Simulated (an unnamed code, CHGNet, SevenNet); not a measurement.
## NaOH (Cmcm, No. 63; structure not from a measured cell): equilibrium volume per atom by level of theory

No measured value is used here.

```tsv
level (code)	value (Å³/atom)
CHGNet 0.3.0 (CHGNet)	11.28
SevenNet-l3i5 (SevenNet)	11.34
LDA (unnamed code)	9.54
PBE (unnamed code)	11.37
PBEsol (unnamed code)	10.42
PBE-D3(BJ) (unnamed code)	10.34
PBE-D4 (unnamed code)	10.85
```

CHGNet 0.3.0, SevenNet-l3i5, LDA, PBE, PBEsol, PBE-D3(BJ), PBE-D4: the relaxation could not lower the start's symmetry, so the cell can be a saddle point above a distorted one. The unnamed code's density-functional and Hartree–Fock values are scalar-relativistic unless marked +SOC, with PAW data made under PBE.

Machine-learned potentials (CHGNet 0.3.0, SevenNet-l3i5) are trained on DFT data, which may include these solids.

The unnamed code is a first-principles code.
